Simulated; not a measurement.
An input (r2SCAN, PAW, cutoff 500 eV, no SOC):

Input:
```yaml
crystal:
  lattice:
    - [3.9060308703, 0, 0]
    - [-1.9530154352, 3.3827219617, 0]
    - [0, 0, 19.4438176014]
  atoms:
    - { symbol: Zn, position: [0.3333333333, 0.6666666667, 0.9955461664] }
    - { symbol: Cd, position: [0.3333333333, 0.6666666667, 0.6692952433] }
    - { symbol: Zn, position: [0.3333333333, 0.6666666667, 0.33770461] }
    - { symbol: Zn, position: [0.6666666667, 0.3333333333, 0.83770461] }
    - { symbol: Zn, position: [0.6666666667, 0.3333333333, 0.4955461664] }
    - { symbol: Cd, position: [0.6666666667, 0.3333333333, 0.1692952433] }
    - { symbol: S, position: [0.3333333333, 0.6666666667, 0.7993625434] }
    - { symbol: S, position: [0.3333333333, 0.6666666667, 0.4577789989] }
    - { symbol: S, position: [0.3333333333, 0.6666666667, 0.115112438] }
    - { symbol: S, position: [0.6666666667, 0.3333333333, 0.9577789989] }
    - { symbol: S, position: [0.6666666667, 0.3333333333, 0.615112438] }
    - { symbol: S, position: [0.6666666667, 0.3333333333, 0.2993625434] }
basis: { ecutwfc: 500, ecutrho_ratio: 4, xc_grid: 4, fft_grid_basis: typed }
kpoints: { mp_grid: { grid: [10, 10, 2] } }
hamiltonian:
  xc: r2scan
  dispersion: none
  pseudopotentials: { kind: paw }
scf: { occupations: { method: fermi_dirac, width: 0.05 }, convergence: { dr2_threshold: 0.0000000012 } }
output: { forces: true, stress: true }
checkpoint: { write: state.ck, write_every: 1000 }
```

Problem. Which symmetry and how many k-points will the program report, and about how many plane waves at Γ?

Solution. Space group P63mc (ITA 186) with 12 operations, k-points 28 of 200, and 6509 plane waves at Γ.

Each cell is one ordered arrangement of few atoms, which overstates ordering effects compared with a random alloy. Stability against distortions was not tested. The cell was made from CdS by this change: x(Zn) = 0.667, 12 atoms, P6_3mc.
